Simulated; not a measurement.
# Response to strain in KF

Base system: KF in the rock salt structure (space group Fm-3m, No. 225; a = 5.307 Å). Axes: x, y, z lie along the cube axes.

Strains are applied to the cell and any free atomic positions relax; under biaxial strain the out-of-plane vector relaxes too.

Level of theory: plane-wave PAW DFT at the PBEsol level (unnamed code 420 eV), no spin-orbit coupling.

```tsv
biaxial strain, plane normal [001], relaxed out of plane (%)	band gap (eV)
0	6.15
0.5	6.10
1	?
1.5	6.01
2	5.96
2.5	5.92
3	5.87
```

Q: Fit E_g = E₀ + Dε (ε in %) to the rows shown and predict the withheld row.

A: Least squares on the printed values gives E₀ = 6.15 eV, D = -92.5 meV per % of strain (largest residual 0.00 eV); this predicts 6.06 eV, and the run gives 6.06 eV, in agreement.

No phonon test of stability was made.
